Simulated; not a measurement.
# NaI under a change: tensor shear ε_xy = +1.71 %

Take NaI in the rock salt structure (space group Fm-3m, No. 225; a = 6.528 Å) as the base. Axes: x, y, z lie along the cube axes.

Perturbation: tensor shear ε_xy = +1.71 % (engineering shear γ = 0.0342), atoms relaxed at fixed cell.

Level of theory: Kohn–Sham DFT with the PBE functional, run with PAW and 420 eV plane waves, no spin-orbit coupling. Settings: 9×9×9 k-points, 0.05 eV Fermi–Dirac smearing.

```json
[
 {"quantity": "volume per atom", "base": "34.78 Å³", "changed": "34.76 Å³", "shift": "-0.010 Å³"},
 {"quantity": "space group", "base": "Fm-3m (No. 225)", "changed": "Immm (No. 71)", "shift": "–"},
 {"quantity": "shortest interatomic distance", "base": "3.264 Å", "changed": "3.264 Å", "shift": "0.000 Å"},
 {"quantity": "energy relative to the base (free energy F)", "base": "0 meV/atom", "changed": "+0.9 meV/atom", "shift": "+0.9 meV/atom"},
 {"quantity": "pressure (mean of the normal stresses, compression positive)", "base": "0.1 kbar", "changed": "0.1 kbar", "shift": "0.0 kbar"},
 {"quantity": "band gap", "base": "3.58 eV", "changed": "3.50 eV", "shift": "-0.08 eV"},
 {"quantity": "gap character", "base": "direct at Γ", "changed": "direct at Γ", "shift": "–"},
 {"quantity": "valence-band top at Γ (three highest levels, from the VBM)", "base": "0.00, 0.00, 0.00 eV", "changed": "0.00, -0.08, -0.14 eV", "shift": "–"},
 {"quantity": "valley order (the lowest conduction-band minima on the path, energy above the VBM, named in the base's zone)", "base": "Γ 3.58 eV; X along ⟨100⟩ 4.48 eV", "changed": "Γ 3.50 eV; X along [001] 4.39 eV; X along [100] 4.41 eV; L along [1-11] 4.97 eV", "shift": "–"},
 {"quantity": "stress (xx, yy, zz, yz, xz, xy; compression positive)", "base": "–", "changed": "(0.02, 0.02, 0.00, 0.00, 0.00, -0.24) GPa", "shift": "–"}
]
```

Cost of the whole job for the changed cell (relaxation, final SCF and bands): around 30 core-seconds (rough).

With I present, leaving out spin-orbit coupling can change the band edges. The cells carry an imposed strain or load. Whether these cells are dynamically stable was not tested. k-point labels follow each cell's own Brillouin zone.
